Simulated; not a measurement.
## (GaAs)9/(ZnSe)7 zinc blende (110) superlattice on Ge (the substrate's cell is 0.3 % off cubic on its mesh, so the two in-plane strains differ)

A (110) superlattice of 9 layers of GaAs and 7 of ZnSe (both in the zinc blende type), in-plane lattice that of Ge; the cell holds Ga9As9Zn7Se7; the substrate's cell, relaxed on its own mesh, departs from cubic by 0.3 %. Offsets are the edge of ZnSe less that of GaAs.

Methods: PBE (plane waves to 420 eV, PAW); HSE06 (plane waves to 420 eV, PAW). Geometries and values that name no level are of the first. Scalar-relativistic, without spin–orbit coupling; PBE gaps are too small against experiment. Its k-point mesh 8×6×1, Fermi–Dirac width 0.01 eV. HSE06 ran on meshes of its own (5×4×5); its edges and gaps are taken over the mesh and over extra points off it, mostly where PBE has its edges.

period: 32.44 Å
in-plane lattice vector: 4.078 Å
strain of bulk GaAs held on this lattice, in plane and along the normal: +0.37 and +0.09 %, then -0.12 %
strain of bulk ZnSe held on this lattice, in plane and along the normal: +0.59 and +0.31 %, then -0.29 %
PBE gap of the superlattice over the mesh and listed points off it: 0.29 eV
valence offset, ZnSe less GaAs (PBE): -0.73 eV
conduction offset, ZnSe less GaAs (PBE): +0.25 eV
alignment (PBE): type I (straddling)
valence offset, ZnSe less GaAs (HSE06 edges on the PBE line-up): -0.96 eV
conduction offset, ZnSe less GaAs (HSE06 edges on the PBE line-up): +0.27 eV
alignment (HSE06 edges on the PBE line-up): type I (straddling)

```yaml
crystal:
  lattice:
    - [4.07765, 0.00000, 0.00000]
    - [0.00000, 5.75065, 0.00000]
    - [0.00000, 0.00000, 32.43824]
  atoms:
    - { symbol: Ga, position: [0.00000, 0.00215, 0.00209] }
    - { symbol: As, position: [0.50000, 0.24623, 0.99934] }
    - { symbol: Ga, position: [0.50000, 0.48742, 0.06254] }
    - { symbol: As, position: [0.00000, 0.73729, 0.06256] }
    - { symbol: Ga, position: [0.00000, 0.98961, 0.12510] }
    - { symbol: As, position: [0.50000, 0.23908, 0.12532] }
    - { symbol: Ga, position: [0.50000, 0.48950, 0.18781] }
    - { symbol: As, position: [0.00000, 0.73892, 0.18771] }
    - { symbol: Ga, position: [0.00000, 0.98962, 0.25032] }
    - { symbol: As, position: [0.50000, 0.23898, 0.25032] }
    - { symbol: Ga, position: [0.50000, 0.48950, 0.31284] }
    - { symbol: As, position: [0.00000, 0.73892, 0.31294] }
    - { symbol: Ga, position: [0.00000, 0.98961, 0.37555] }
    - { symbol: As, position: [0.50000, 0.23908, 0.37533] }
    - { symbol: Ga, position: [0.50000, 0.48742, 0.43811] }
    - { symbol: As, position: [0.00000, 0.73729, 0.43808] }
    - { symbol: Ga, position: [0.00000, 0.00215, 0.49856] }
    - { symbol: As, position: [0.50000, 0.24623, 0.50131] }
    - { symbol: Zn, position: [0.50000, 0.50242, 0.56168] }
    - { symbol: Se, position: [0.00000, 0.75871, 0.56341] }
    - { symbol: Zn, position: [0.00000, 0.01577, 0.62569] }
    - { symbol: Se, position: [0.50000, 0.26349, 0.62587] }
    - { symbol: Zn, position: [0.50000, 0.51410, 0.68811] }
    - { symbol: Se, position: [0.00000, 0.76280, 0.68788] }
    - { symbol: Zn, position: [0.00000, 0.01385, 0.75032] }
    - { symbol: Se, position: [0.50000, 0.26258, 0.75032] }
    - { symbol: Zn, position: [0.50000, 0.51410, 0.81254] }
    - { symbol: Se, position: [0.00000, 0.76280, 0.81277] }
    - { symbol: Zn, position: [0.00000, 0.01577, 0.87496] }
    - { symbol: Se, position: [0.50000, 0.26349, 0.87478] }
    - { symbol: Zn, position: [0.50000, 0.50242, 0.93897] }
    - { symbol: Se, position: [0.00000, 0.75871, 0.93724] }
```
